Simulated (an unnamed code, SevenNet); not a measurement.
For BaClF (P4/nmm, No. 129, 6 atoms in the cell; start mp-23432), the machine-learned potential SevenNet-l3i5 (trained on PBE and PBE+U data) gives:

| Quantity | Value |
|---|---|
| lattice parameter a | 4.451 Å |
| lattice parameter c | 7.372 Å |

Task: What does PBEsol in the unnamed code (plane waves, PAW) give for the same quantities?

Result: 
- lattice constant a: 4.345 Å (falls by 2.4 %)
- lattice parameter c: 7.163 Å (drops by 2.8 %)

Changes are worked out from the printed values.

Unless a cell is named, each level is at its own relaxed cell (SevenNet-l3i5 24.34, PBEsol 22.54 Å³/atom).

Caveats: the relaxation could not lower the start's symmetry, so the cell can be a saddle point above a distorted one (SevenNet-l3i5, PBEsol). The unnamed code's density-functional and Hartree–Fock values are scalar-relativistic unless marked +SOC, with PAW data made under PBE.

A start named mp-… is a Materials Project structure, which need not be a measured phase.

The unnamed code is a first-principles code.
